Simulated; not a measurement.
Start from ZnS in the zinc blende structure (space group F-43m, No. 216).

```yaml
crystal:
  lattice:
    - [0.00000, 2.69456, 2.69456]
    - [2.69456, 0.00000, 2.69456]
    - [2.69456, 2.69456, 0.00000]
  atoms:
    - { symbol: S, position: [0.75000, 0.75000, 0.75000] }
    - { symbol: Zn, position: [0.00000, 0.00000, 0.00000] }
```

The other end (x = 1) is ZnSe in the zinc blende structure (space group F-43m, No. 216): 22.73 Å³/atom, gap 1.87 eV.

Calculations: Kohn–Sham DFT with the r2SCAN functional, run with PAW and 500 eV plane waves, no SOC.

Before the change:

```
Property                             Value
---------------------  -------------------
Valence-band top at Γ  0.00, 0.00, 0.00 eV
Electron mass               0.19 mₑ (at Γ)
Band gap                           2.70 eV
```

One thing is altered: Se replaces 25.0 % of the S, ordered in a cell of 8 atoms (starting symmetry Amm2) and fully relaxed.

Starting cell:

```
CELL_PARAMETERS angstrom
      0.00000    -2.73042    -2.73042
     -5.46085     2.73042    -2.73042
      5.46085     2.73042    -2.73042
ATOMIC_POSITIONS crystal
  Se 0.50000 0.62500 0.37500
  S  0.00000 0.62500 0.87500
  S  0.00000 0.12500 0.37500
  S  0.50000 0.12500 0.87500
  Zn 0.00000 0.00000 0.00000
  Zn 0.50000 0.00000 0.50000
  Zn 0.50000 0.50000 0.00000
  Zn 0.00000 0.50000 0.50000
```

### Question
What happens to the valence-band top at Γ, electron mass, deviation of the volume from the linear and band gap?

### Answer
The valence-band top at Γ (three highest levels, from the VBM) goes from 0.00, 0.00, 0.00 eV to 0.00, -0.09, -0.10 eV; the electron mass goes from 0.19 mₑ (at Γ) to 0.18 mₑ (at Γ); the deviation of the volume from the linear (Vegard-type) interpolation is -0.1 %; the band gap shrinks by 0.405 eV, from 2.70 eV to 2.30 eV.

Each cell is one ordered arrangement of few atoms, which overstates ordering effects compared with a random alloy. Effective masses come from finite differences of ±0.01 Å⁻¹. Stability against distortions was not tested.
